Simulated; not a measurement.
## The (20-21) surface of hcp Zn in its 1x1 cell, outermost plane spacing 0.19 Å in the ideal cut

Level of theory: PBE (plane waves to 420 eV, PAW).

Set-up: 20 atoms, 10.2 Å thick at the start (thin: gaps and levels are the slab's own); mesh 14x4x1; 0.1 eV smearing; dipole correction on; all atoms relaxed, which rearranged the slab through its whole thickness (shifts up to 1.03 Å), so the relaxed values are those of a rearranged thin film, not of a (20-21) face on bulk hcp Zn; held to the part of the start's symmetry that mesh and held atoms allow; no spin, no spin-orbit, no U.

| Property | Result |
|---|---|
| surface energy of the rearranged film (mean of both faces) | 0.45 J/m² |
| surface energy of the ideal (20-21) cut, before relaxation | 0.86 J/m² |
| work function of the rearranged film's top face | 4.09 eV |
| energy released by relaxation and rearrangement, whole slab | 1.41 eV |
| cost | roughly 90 core-minutes |
